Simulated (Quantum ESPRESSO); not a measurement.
Input and output of a self-consistent single point for Hf2Si (Fmm2, 6 atoms in the cell) (Quantum ESPRESSO).

Method of the run: PBEsol, PseudoDojo standard norm-conserving (PBESOL) pseudopotentials (plane waves; Quantum ESPRESSO).

```xyz
6
Lattice="-3.2852 3.2852 2.5906 3.2852 -3.2852 2.5906 3.2852 3.2852 -2.5906" Properties=species:S:1:pos:R:3 pbc="T T T"
Hf     1.0282     2.2570     2.5906
Hf     2.2570     1.0282     0.0000
Hf     1.0635     4.3487     0.0000
Hf     2.2570    -1.0282     2.5906
Si     0.0000     0.0000     3.8859
Si     0.0000     0.0000     1.2953
```

Reference input (self-consistent single point, DFT, PBEsol, plane waves, PseudoDojo standard norm-conserving (PBESOL) pseudopotentials): ecutwfc = 60 Ry; occupations = smearing; smearing = gaussian; degauss = 0.0073499 Ry; potentials = {Hf: Hf.upf, Si: Si.upf}; K_POINTS = automatic 4 4 4 0 0 0; conv_thr = 1e-11 Ry; mixing_beta = 0.4. This run's input differs from it in these lines:

```diff
@@ -16,2 +16,3 @@
    degauss = 0.0073499
+   nbnd = 28
 /
```

Output (repeated stretches shortened):

```
     Self-consistent Calculation

     iteration #  1     ecut=    60.00 Ry     beta= 0.40

     Threshold (ethr) on eigenvalues was too large:
     Diagonalizing with lowered threshold

     total energy              =    -468.31040305 Ry
     estimated scf accuracy    <       0.15010682 Ry

     iteration #  2     ecut=    60.00 Ry     beta= 0.40

     total energy              =    -468.32250263 Ry
     estimated scf accuracy    <       0.02182123 Ry

     iteration #  3     ecut=    60.00 Ry     beta= 0.40

     total energy              =    -468.32508079 Ry
     estimated scf accuracy    <       0.00297061 Ry

   [... 9 blocks of this kind left out ...]

     iteration # 13     ecut=    60.00 Ry     beta= 0.40

     total energy              =    -468.32579991 Ry
     estimated scf accuracy    <          1.5E-10 Ry

     iteration # 14     ecut=    60.00 Ry     beta= 0.40
     End of self-consistent calculation

     the Fermi energy is    14.6408 ev

!    total energy              =    -468.32579991 Ry
     estimated scf accuracy    <          8.8E-12 Ry
     smearing contrib. (-TS)   =      -0.00000000 Ry
     internal energy E=F+TS    =    -468.32579991 Ry

     convergence has been achieved in  14 iterations

     Forces acting on atoms (cartesian axes, Ry/au):

     atom    1 type  1   force =     0.00451850   -0.00091659    0.00000000
     atom    2 type  1   force =    -0.00091659    0.00451850    0.00000000
     atom    3 type  1   force =    -0.00789834   -0.00789834    0.00000000
     atom    4 type  1   force =     0.00184444    0.00184444    0.00000000
     atom    5 type  2   force =     0.00122599    0.00122599    0.00000000
     atom    6 type  2   force =     0.00122599    0.00122599    0.00000000

     Total force =     0.013420     Total SCF correction =     0.000006

          total   stress  (Ry/bohr**3)                   (kbar)     P=      -34.20
  -0.00025137  -0.00003618  -0.00000000          -36.98       -5.32       -0.00
  -0.00003618  -0.00025137  -0.00000000           -5.32      -36.98       -0.00
   0.00000000   0.00000000  -0.00019474            0.00        0.00      -28.65

   JOB DONE.
```

The run converged in 14 iterations, but its 28 bands are just enough for the 56 valence electrons: every band is forced full at every k-point, and the smearing has no empty states to act on. The reference run, with 34 bands, has partly filled bands, as a metal should. The changes below and the printed Fermi energy (13.77 eV in the reference run) are thus artefacts of too few bands. Against the reference run the free energy goes up by 4.9 meV/atom, the pressure stays near -3.42 GPa while the zz stress (positive for compression) goes from -2.32 to -2.86 GPa and the largest force moves little (0.295 to 0.287 eV/Å). The full log also holds: “c_bands:  2 eigenvalues not converged”.

The starting cell comes from a database of computed structures (which also holds hypothetical and non-ambient phases and stackings), without a prior relaxation at this level. Its lattice was rescaled by up to half a per cent. One atom was moved a little off its site on purpose. Spin-orbit coupling is off. With a pressure of about -3 GPa the cell is away from its equilibrium volume at this level.

Cost on one core of a shared machine: roughly 2 min.
